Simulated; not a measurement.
**Zn(S,Se): Zn$_{2}$SSe**

A 64-atom cell of Zn(S,Se) started in the zinc blende structure, site fractions S 0.500, Se 0.500, short-range order -0.25 among the nearest mixed sites of the first mixed sublattice (0 is random, a negative value favours unlike neighbours), space group Ccc2 at the end, an ordered arrangement that its symmetry holds.

The mixing enthalpy is taken against the end members in the zinc blende type, relaxed in the same cell and mesh.

Computed with PBE (plane waves to 420 eV, PAW). No spin–orbit coupling; PBE gaps are too small against experiment. Its k-point mesh 2×2×2 shifted by 0.5, 0.5, 0.5, Fermi–Dirac width 0.01 eV.

```
Quantity                                                                                               Result
----------------------------------------------------------  -------------------------------------------------
volume per atom                                                                                      21.79 Å³
S–Zn bonds (within 1.22 times the sum of covalent radii)         2.372 Å on average, from 2.361 to 2.382 (64)
Se–Zn bonds (within 1.22 times the sum of covalent radii)        2.468 Å on average, from 2.451 to 2.485 (64)
mixing enthalpy per site of the mixed sublattice                                                       16 meV
departure of the mean lattice parameter from Vegard's line  under 0.15 %, inside the noise of the relaxations
PBE gap over the mesh and listed points off it                                                        1.53 eV
gap bowing from this cell (PBE)                                                                        0.2 eV
```

```yaml
crystal:
  lattice:
    - [11.17235, 0.00006, 0.00000]
    - [0.00006, 11.17235, 0.00000]
    - [0.00000, 0.00000, 11.17489]
  atoms:
    - { symbol: Zn, position: [0.49927, 0.00815, 0.00110] }
    - { symbol: Zn, position: [0.75073, 0.24185, 0.00110] }
    - { symbol: Zn, position: [0.74115, 0.99870, 0.24922] }
    - { symbol: Zn, position: [0.00369, 0.00377, 0.99694] }
    - { symbol: Zn, position: [0.24631, 0.24623, 0.99694] }
    - { symbol: Zn, position: [0.49486, 0.50365, 0.99653] }
    - { symbol: Zn, position: [0.75514, 0.74635, 0.99653] }
    - { symbol: Zn, position: [0.24125, 0.00009, 0.24839] }
    - { symbol: Zn, position: [0.50885, 0.25130, 0.24922] }
    - { symbol: Zn, position: [0.75106, 0.49878, 0.25797] }
    - { symbol: Zn, position: [0.50815, 0.99927, 0.50110] }
    - { symbol: Zn, position: [0.74185, 0.25073, 0.50110] }
    - { symbol: Zn, position: [0.75130, 0.00885, 0.74922] }
    - { symbol: Zn, position: [0.99966, 0.49929, 0.99251] }
    - { symbol: Zn, position: [0.25034, 0.75071, 0.99251] }
    - { symbol: Zn, position: [0.00875, 0.24991, 0.24839] }
    - { symbol: Zn, position: [0.25150, 0.50055, 0.25735] }
    - { symbol: Zn, position: [0.49894, 0.75122, 0.25797] }
    - { symbol: Zn, position: [0.00365, 0.99486, 0.49653] }
    - { symbol: Zn, position: [0.24635, 0.25514, 0.49653] }
    - { symbol: Zn, position: [0.50377, 0.50369, 0.49694] }
    - { symbol: Zn, position: [0.74623, 0.74631, 0.49694] }
    - { symbol: Zn, position: [0.25122, 0.99894, 0.75797] }
    - { symbol: Zn, position: [0.49870, 0.24115, 0.74922] }
    - { symbol: Zn, position: [0.74991, 0.50875, 0.74839] }
    - { symbol: Zn, position: [0.99850, 0.74945, 0.25735] }
    - { symbol: Zn, position: [0.99929, 0.49966, 0.49251] }
    - { symbol: Zn, position: [0.25071, 0.75034, 0.49251] }
    - { symbol: Zn, position: [0.99878, 0.25106, 0.75797] }
    - { symbol: Zn, position: [0.24945, 0.49850, 0.75735] }
    - { symbol: Zn, position: [0.50009, 0.74125, 0.74839] }
    - { symbol: Zn, position: [0.00055, 0.75150, 0.75735] }
    - { symbol: S, position: [0.62500, 0.12500, 0.12509] }
    - { symbol: Se, position: [0.87598, 0.37404, 0.12504] }
    - { symbol: Se, position: [0.87377, 0.12524, 0.37367] }
    - { symbol: S, position: [0.12500, 0.12500, 0.12230] }
    - { symbol: Se, position: [0.37374, 0.37356, 0.12515] }
    - { symbol: Se, position: [0.62500, 0.62500, 0.12742] }
    - { symbol: Se, position: [0.87626, 0.87644, 0.12515] }
    - { symbol: Se, position: [0.37623, 0.12476, 0.37367] }
    - { symbol: S, position: [0.62492, 0.37628, 0.37645] }
    - { symbol: S, position: [0.87356, 0.62507, 0.37642] }
    - { symbol: S, position: [0.62500, 0.12500, 0.62509] }
    - { symbol: Se, position: [0.87404, 0.37598, 0.62504] }
    - { symbol: S, position: [0.87628, 0.12492, 0.87645] }
    - { symbol: Se, position: [0.12500, 0.62500, 0.12487] }
    - { symbol: Se, position: [0.37402, 0.87596, 0.12504] }
    - { symbol: S, position: [0.12491, 0.37654, 0.37342] }
    - { symbol: S, position: [0.37644, 0.62493, 0.37642] }
    - { symbol: S, position: [0.62508, 0.87372, 0.37645] }
    - { symbol: Se, position: [0.12500, 0.12500, 0.62742] }
    - { symbol: Se, position: [0.37644, 0.37626, 0.62515] }
    - { symbol: S, position: [0.62500, 0.62500, 0.62230] }
    - { symbol: Se, position: [0.87356, 0.87374, 0.62515] }
    - { symbol: S, position: [0.37372, 0.12508, 0.87645] }
    - { symbol: Se, position: [0.62524, 0.37377, 0.87367] }
    - { symbol: S, position: [0.87654, 0.62491, 0.87342] }
    - { symbol: S, position: [0.12509, 0.87346, 0.37342] }
    - { symbol: Se, position: [0.12500, 0.62500, 0.62487] }
    - { symbol: Se, position: [0.37596, 0.87402, 0.62504] }
    - { symbol: S, position: [0.12507, 0.37356, 0.87642] }
    - { symbol: S, position: [0.37346, 0.62509, 0.87342] }
    - { symbol: Se, position: [0.62476, 0.87623, 0.87367] }
    - { symbol: S, position: [0.12493, 0.87644, 0.87642] }
```
